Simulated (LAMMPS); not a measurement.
Surface tension of the liquid across the composition of CdTe (zinc blende) with a share x of Cd sites Hg; each row has its own temperature.

Method: classical MD, pair style sw, file CdTeZnSeHgS0.sw (LAMMPS).

```tsv
x	surface tension	T (K)
0.25	0.10 ± 0.01 N/m	1500
0.5	0.10 ± 0.01 N/m	1380
0.75	0.06 ± 0.01 N/m	1260
```

Caution: the real alloy melts over a range of temperatures, not congruently, and loses mercury when open.

Uncertainties are statistical and leave out the potential's own error.
